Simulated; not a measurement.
```xyz
36
Lattice="3.9998 0.0000 0.0000 -1.9999 3.4639 0.0000 0.0000 0.0000 58.9873" Properties=species:S:1:pos:R:3 pbc="T T T"
Be     0.0000     0.0000    -0.0009
Te     0.0000     0.0000     2.4646
Be     0.0000     4.6185     3.2885
Te     0.0000     4.6185     5.7374
Be     0.0000     2.3093     6.5567
Te     0.0000     2.3093     9.0083
Be     0.0000     0.0000     9.8276
Te     0.0000     0.0000    12.2787
Be     0.0000     4.6185    13.1014
Te     0.0000     4.6185    15.5671
Be     0.0000     0.0000    16.3907
Te     0.0000     0.0000    18.8390
Be     0.0000     2.3093    19.6615
Te     0.0000     2.3093    22.1271
Be     0.0000     0.0000    22.9509
Te     0.0000     0.0000    25.3999
Be     0.0000     4.6185    26.2191
Te     0.0000     4.6185    28.6707
Be     0.0000     2.3093    29.4900
Te     0.0000     2.3093    31.9411
Be     0.0000     0.0000    32.7639
Te     0.0000     0.0000    35.2296
Be     0.0000     2.3093    36.0531
Te     0.0000     2.3093    38.5015
Be     0.0000     4.6185    39.3240
Te     0.0000     4.6185    41.7895
Be     0.0000     2.3093    42.6134
Te     0.0000     2.3093    45.0623
Be     0.0000     0.0000    45.8815
Te     0.0000     0.0000    48.3332
Be     0.0000     4.6185    49.1525
Te     0.0000     4.6185    51.6036
Be     0.0000     2.3093    52.4263
Te     0.0000     2.3093    54.8920
Be     0.0000     4.6185    55.7156
Te     0.0000     4.6185    58.1639
```

Method: PBE (plane waves to 420 eV, PAW). No spin–orbit coupling; with elements this heavy it can move edges by tenths of an eV. Its k-point mesh 9×9×1, Fermi–Dirac width 0.01 eV.

Problem. Which polytype is this, and how does it compare with the cubic form?

Solution. BeTe 18R (hccchc), stacking ACBACABACBABCBACBC, hexagonality 33 %, space group R3m (a stacking that need not occur in nature); +1.2 meV/atom against 3C, layer spacing over a = 0.8193 (ideal 0.8165).
